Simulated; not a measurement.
PBE against other levels and measurement: L1₀ (CuAu-type) CuAu

Programs: an electronic-structure code.

```tsv
property	PBE	LDA	PBEsol	r²SCAN	HSE06	reference	PBE less reference
equilibrium lattice constant a (Å)	2.863	2.787	2.810	2.847	2.896	2.8*	+2.25 %
lattice parameter c (Å)	3.661	3.547	3.599	3.586	3.533	3.67*	-0.25 %
bulk modulus (GPa)	140	190	171	157	–	–	–
cohesive energy (eV/atom)	3.34	4.50	3.96	3.71	–	3.74*	not scored
elastic constant C11 (GPa)	162	227	207	174	–	–	–
elastic constant C33 (GPa)	150	203	184	165	–	–	–
elastic constant C44 (GPa)	58.9	76.3	71.7	65.5	–	–	–
Voigt–Reuss–Hill bulk modulus (GPa)	140	191	171	157	–	–	–
Voigt–Reuss–Hill shear modulus (GPa)	28.8	40.0	38.2	28.7	–	–	–
formation enthalpy (eV/atom)	-0.052	-0.053	-0.055	-0.054	-0.094	-0.093*	+0.041 eV/atom
```

PBE is well off the measurement for the lattice constant a (+2.25 %) and for the formation enthalpy (+0.041 eV/atom), of which it gives little more than half. Not called against an uncorrected reference: lattice parameter c (-0.25 %). Where no measured value is used, PBE differs from r²SCAN by -10.8 % in the bulk modulus; from r²SCAN by -6.9 % in the elastic constant C11; from r²SCAN by -9.1 % in the elastic constant C33; from r²SCAN by -10.1 % in the elastic constant C44; from r²SCAN by -10.8 % in the Voigt–Reuss–Hill bulk modulus; from r²SCAN by +0.3 % in the Voigt–Reuss–Hill shear modulus.

A star marks values at room or unstated temperature without corrections; heat and zero-point motion as a rule enlarge cells and lower moduli and gaps.

The formation enthalpy is judged against its own small size; the lattice constant a is called against an uncorrected reference, since a correction would as a rule widen the miss or is far smaller.

Not scored: cohesive energy (spin–orbit coupling left out).

The references are measured values: lattice constant a unstated, lattice parameter c unstated, cohesive energy unstated, formation enthalpy room temperature.

Unless a row names a cell, each level is at its own relaxed cell.

Caveats: hybrids on metals are sensitive to the k mesh and can open a false gap (HSE06). The program's density-functional and Hartree–Fock values are scalar-relativistic unless marked +SOC, with PAW data made under PBE.

References as tabulated in Nepal et al. (2019), arXiv:1905.09348; Mehl et al. (2016), arXiv:1607.02532.
